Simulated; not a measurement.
## Tl: response to strain

The reference is Tl in the hcp (Mg type) structure (space group P6_3/mmc, No. 194).

```
CELL_PARAMETERS angstrom
      3.45826     0.00000     0.00000
     -1.72913     2.99494     0.00000
      0.00000     0.00000     5.52339
ATOMIC_POSITIONS crystal
  Tl 0.33333 0.66667 0.75000
  Tl 0.66667 0.33333 0.25000
```

Cartesian axes are those of the cell as printed.

Strains are applied to the cell and any free atomic positions relax.

Levels (PAW): PBEsol (420 eV, without spin-orbit coupling); r2SCAN (500 eV, spin-orbit coupling left out).

Pressures by level, all at the geometries relaxed with PBEsol:

| case | PBEsol | r2SCAN |
|---|---|---|
| base | -0.1 GPa | 1.8 GPa |
| isotropic strain −1.46 % | 1.7 GPa | 3.8 GPa |
| isotropic strain +0.93 % | -1.0 GPa | 0.7 GPa |
| strain tensor (xx, yy, zz, yz, xz, xy) = (−1.84, −0.88, +0.90, +0.88, −0.75, +0.31) % | 0.6 GPa | 2.6 GPa |

Single points use the geometry relaxed with PBEsol. Their cutoffs differ, which shifts pressures a little. Stability against distortions was not tested.
